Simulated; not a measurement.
Consider the following.

```
CELL_PARAMETERS angstrom
      0.00000     2.94014     2.94014
      2.94014     0.00000     2.94014
      2.94014     2.94014     0.00000
ATOMIC_POSITIONS crystal
  S  0.00000 0.00000 0.00000
  Pb 0.50000 0.50000 0.50000
```

No spin polarisation.

Calculations: PBEsol, no SOC. Γ-centred 10×10×10 mesh, Fermi–Dirac width 0.05 eV.

Q: Predict the hole mass.

A: 0.059 mₑ along k, 0.10 mₑ across (at L).

Q: Estimate the gap character.

A: Direct at L.

Q: What width of the top valence band does the calculation give?

A: 3.67 eV.

Q: Estimate the band gap.

A: 0.15 eV.

With Pb present, leaving out spin-orbit coupling can change the band edges. Load acts through the strain it causes; cell and atoms are relaxed under it. Masses are band curvatures over ±0.01 Å⁻¹ around the edge. Along k means along the line from Γ to the band edge. Whether these cells are dynamically stable was not tested. The cell was made from PbS in the rock salt structure (space group Fm-3m, No. 225) by this change: pressure 0.7 GPa. The zero or small gap of PbS can change with the level of theory.
